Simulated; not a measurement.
## SiH3 on the 1x1 (0001) surface of hcp Ru, one in a 2x2 cell, started at the site 'bridge Ru-Ru (span 2.7 Å)'

These are PBE (plane waves to 420 eV, PAW) values and carry that method's errors.

Set-up: 20 atoms, 6.3 Å thick at the start under the adsorbate (thin: gaps and levels are the slab's own); mesh 6x6x1; 0.1 eV smearing; dipole correction on; 8 atoms held, the rest relaxed; no symmetry held; no spin, no spin-orbit, no U, no dispersion correction. At the end its Si is bonded to 3 Ru, and two of the three Si–H bonds are stretched to about 1.79 Å (the third is 1.50 Å), so the values are for a strongly distorted SiH3, not an ordinary intact one. In PBE it is, or lies within 0.03 eV of, the lowest of the starts that converged.

The adsorption energy against SiH4(g) − ½ H2(g) is -2.25 eV. The work function of the top face is 4.31 eV. The change of the work function comes out as -0.69 eV, the change of the step from the bottom to the top vacuum level, against the clean slab is -0.67 eV and the energy released by relaxation is 1.54 eV. The height of the binding atom over the mean of the host atoms within 0.3 Å of the top one is 1.765 Å, the nearest host atoms of the binding atom is Ru at 2.35 Å, Ru at 2.40 Å, Ru at 2.40 Å and the largest move of a host atom is 0.07 Å. The note is in the relaxation the adsorbate left its starting site by 0.8 Å. The cost is around 40 core-minutes (rough).

A negative adsorption energy means that the adsorbate is more stable on the surface than in its reference.
